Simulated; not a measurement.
For TeO₂ (P2₁2₁2₁, No. 19), rVV10 (plane waves, PAW) gives:

| Quantity | Value |
|---|---|
| volume per atom | 15.56 Å³/atom |
| bulk modulus | 31.2 GPa |
| cohesive energy | 4.05 eV/atom |
| band gap | 2.85 eV |
| formation enthalpy | -1.113 eV/atom |

**Question.** What does r²SCAN-D4 (PAW) give for the same quantities?

**Answer.** 
- equilibrium volume per atom: 15.36 Å³/atom (drops by 1.3 %)
- bulk modulus: 31.8 GPa (goes up by 1.9 %)
- cohesive energy: 3.80 eV/atom (decreases by 0.25 eV/atom)
- band gap: 3.53 eV (grows by 0.68 eV)
- formation enthalpy: -1.101 eV/atom (moves by +0.012 eV/atom)

For comparison: equilibrium volume per atom 15.13 Å³/atom (measured, 296 K, copied from a table, unchecked, no zero-point or thermal correction; as tabulated in doi:10.1107/S2414314617017576).

Changes are worked out from the printed values.

Unless a cell is named, each level is at its own relaxed cell.

Levels without +SOC leave out spin–orbit coupling, which shifts energies and cells of such heavy elements.

Spin–orbit coupling is included only where a level's name says +SOC; with heavier elements it mostly lowers gaps and can invert bands. Density-functional gaps are differences of (generalised) Kohn–Sham levels.

The program's density-functional and Hartree–Fock values are scalar-relativistic unless marked +SOC, with PAW data made under PBE.
